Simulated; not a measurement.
A run: CsBr with a change (biaxial strain +4.18 %, plane normal [001], relaxed out of plane); PBEsol, PAW, 420 eV (no spin-orbit coupling).

Input:

Input:
```yaml
crystal:
  lattice:
    - [4.4193495774, 0, 0]
    - [0, 4.4193495774, 0]
    - [0, 0, 4.1533741325]
  atoms:
    - { symbol: Cs, position: [0, 0, 0] }
    - { symbol: Br, position: [0.5, 0.5, 0.5] }
basis: { ecutwfc: 420, ecutrho_ratio: 4, xc_grid: 2, fft_grid_basis: typed }
kpoints: { mp_grid: { grid: [8, 8, 8] } }
hamiltonian:
  xc: pbesol
  dispersion: none
  pseudopotentials: { kind: paw }
scf: { occupations: { method: fermi_dirac, width: 0.05 } }
relax: { f_tol: 0.005, max_steps: 50, cell: { stress_tol: 0.01, fix: [a, b, gamma] } }
output: { forces: true, stress: true }
checkpoint: { write: state.ck, write_every: 1000 }
```

Output (explanatory and most iteration lines left out):

```
Relaxation: its limit of steps is 50 (relax.max_steps)
Pseudopotential: Cs, paw, valence charge 9
Pseudopotential: Br, paw, valence charge 7
Crystal: 2 atoms, lattice volume = 81.118 Å³
Basis set: ecut = 420 eV, 1621 PW (Γ), exchange–correlation on 60×60×60 points (8 copies of the dense FFT grid, shifted against one another)
Bands: 12, of which v1, the nominal top of the filled ones, is band 8 counted from 1 (7 counted from 0)
Symmetry: 16 space group operations
Space group: P4/mmm (ITA 123), of the structure as read, at distance tolerance 4.3e-5 Å
k-points: 75 of 512
Functional: x = pbesol(κ = 0.804, μ = 0.12345679012345678), c = pbesol(β = 0.046)
SCF iter   1: F=—  HF=-8325.803484 eV  |F-HF|=—  |Δ(HF+E_count)|=         —  Δρ=1.75e-3  dr2=4.28e-3  ethr=1.77e-3  ⟨swp⟩=8.2  Hψ=6402  notcnv=0
SCF iter   2: F=—  HF=-8325.803386 eV  |F-HF|=—  |Δ(HF+E_count)|=   9.83e-5  Δρ=9.02e-4  dr2=9.16e-4  ethr=2.68e-5  ⟨swp⟩=2.5  Hψ=2009  notcnv=0
SCF 1 converged in 6 iterations: F = -8325.803699 eV  dr2 = 7.95e-10
relax step   1: F+E_penalty+E_count = -8325.80369852 eV  Δ(F+E_penalty+E_count) = +0.000e0 eV  max|allowed force component| = 1.972e-31 eV/Å  Δτ_max = 0.0000 Å  P = -0.822 GPa  Ω = 81.118 Å³  fix = [a, b, gamma]  reactions: a -1.286, b -1.286 GPa  (6 SCF iters, dr2 threshold 1.00e-7 eV, accepted)
[... steps on the carried basis left out ...]
relax step   3: F+E_penalty+E_count = -8325.80379065 eV  Δ(F+E_penalty+E_count) = -4.016e-5 eV  max|allowed force component| = 1.972e-30 eV/Å  Δτ_max = 0.0000 Å  P = -0.865 GPa  Ω = 81.432 Å³  energy of the carried Pulay correction = -1.091e-5 eV  fix = [a, b, gamma]  reactions: a -1.297, b -1.297 GPa  (4 SCF iters, dr2 threshold 1.27e-8 eV, accepted)
Crystal: 2 atoms, lattice volume = 81.432 Å³
SCF iter   1: F=—  HF=-8325.803792 eV  |F-HF|=—  |Δ(HF+E_count)|=         —  Δρ=3.05e-6  dr2=4.76e-9  ethr=1.57e-6  ⟨swp⟩=3.2  Hψ=8930  notcnv=0
SCF iter   2: F=—  HF=-8325.803801 eV  |F-HF|=—  |Δ(HF+E_count)|=   9.09e-6  Δρ=1.72e-6  dr2=1.78e-9  ethr=2.98e-11  ⟨swp⟩=4.2  Hψ=2439  notcnv=0
SCF 4 converged in 7 iterations: F = -8325.803801 eV  dr2 = 1.58e-13
SCF converged after 7 iterations
Free energy (F): -8325.803801 eV
Internal energy: -8325.803801 eV  (E = F + TS)
E sigma→0 (E₀):  -8325.803801 eV
Fermi energy:    4.956317 eV
--- Forces (eV/Å), atoms counted from 1 ---
  atom   1  Cs    -0.00000000     0.00000000     0.00000000
  atom   2  Br     0.00000000    -0.00000000     0.00000000
--- Stress (GPa, compression-positive) ---
       -1.297176       0.000000       0.000000
        0.000000      -1.297176       0.000000
        0.000000       0.000000       0.000521
  P = ⅓ Tr σ = -0.8646 GPa (-8.646 kbar)
--- Relaxed structure (3 steps of the walk, 3 accepted, 1 SCFs on fresh bases) ---
  cell:  # Å, volume = 81.4316 Å³
    - [4.4193495774, 0.0, 0.0]
    - [0.0, 4.4193495774, 0.0]
    - [0.0, 0.0, 4.169425642914687]
  atoms:
    - { symbol: Cs, position: [1.585412558774352e-46, 0.0, 0.0] }
    - { symbol: Br, position: [0.5, 0.5, 0.5] }
```

No phonon test of stability was made. The cell was made from CsBr in the CsCl type structure (space group Pm-3m, No. 221) by this change: biaxial strain +4.18 %, plane normal [001], relaxed out of plane.
